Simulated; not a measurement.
```
CELL_PARAMETERS angstrom
      4.02922     0.00000     0.00000
      0.00000     5.69814     0.00000
      0.00000     0.00000    34.62376
ATOMIC_POSITIONS crystal
  Si 0.00000 0.00797 0.00227
  Si 0.50000 0.24077 0.00008
  Si 0.50000 0.48524 0.05553
  Si 0.00000 0.72668 0.05384
  Si 0.00000 0.98901 0.10874
  Si 0.50000 0.23269 0.11016
  Si 0.50000 0.48823 0.16481
  Si 0.00000 0.73247 0.16397
  Si 0.00000 0.98868 0.21906
  Si 0.50000 0.23295 0.21960
  Si 0.50000 0.48836 0.27442
  Si 0.00000 0.73272 0.27412
  Si 0.00000 0.98846 0.32915
  Si 0.50000 0.23283 0.32929
  Si 0.50000 0.48834 0.38417
  Si 0.00000 0.73272 0.38417
  Si 0.00000 0.98846 0.43919
  Si 0.50000 0.23283 0.43906
  Si 0.50000 0.48836 0.49392
  Si 0.00000 0.73272 0.49423
  Si 0.00000 0.98868 0.54929
  Si 0.50000 0.23295 0.54875
  Si 0.50000 0.48823 0.60354
  Si 0.00000 0.73247 0.60437
  Si 0.00000 0.98901 0.65961
  Si 0.50000 0.23269 0.65818
  Si 0.50000 0.48524 0.71282
  Si 0.00000 0.72668 0.71451
  Si 0.00000 0.00797 0.76607
  Si 0.50000 0.24077 0.76826
  Mg 0.50000 0.55070 0.82343
  S  0.00000 0.81772 0.82479
  Mg 0.00000 0.08136 0.88417
  S  0.50000 0.32661 0.88417
  Mg 0.50000 0.55070 0.94491
  S  0.00000 0.81772 0.94356
```

The numbers are results of PBE (plane waves to 420 eV, PAW), not measurements. Spin–orbit coupling is left out; PBE gaps are too small against experiment. Its k-point mesh 6×4×1, Fermi–Dirac width 0.01 eV.

### Question
This cell holds two materials in layers. Name them, and give its gap.

### Answer
A (110) superlattice of 15 layers of Si and 3 of MgS (both in the zinc blende type), in-plane lattice that of MgS; the cell holds Si30Mg3S3 (MgS held in this type, which need not be the stable form).
```
Quantity                                                                              Result
---------------------------------------------------------------------  ---------------------
strain of bulk Si held on this lattice, in plane and along the normal  +4.17 %, then -1.59 %
PBE gap of the superlattice over the mesh and listed points off it                   0.50 eV
```
